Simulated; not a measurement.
Start from TaN in the rock salt structure (space group Fm-3m, No. 225; a = 4.376 Å).

Calculations: PBEsol/PAW, no spin-orbit coupling.

One change was made to it. Results:

```csv
quantity,base,after
lattice parameter a,4.376 Å,4.372 Å
band gap,zero,zero
```

Which change produced these results?
(A) P = 22.5 GPa
(B) P = 9 GPa
(C) P = 0.9 GPa

C, P = 0.9 GPa. For comparison, the lattice parameter a in the other runs: P = 22.5 GPa gives 4.295 Å; P = 9 GPa gives 4.341 Å.

No symmetry-breaking start was tried, so stability is untested. The cell may lie outside the range where this phase exists.
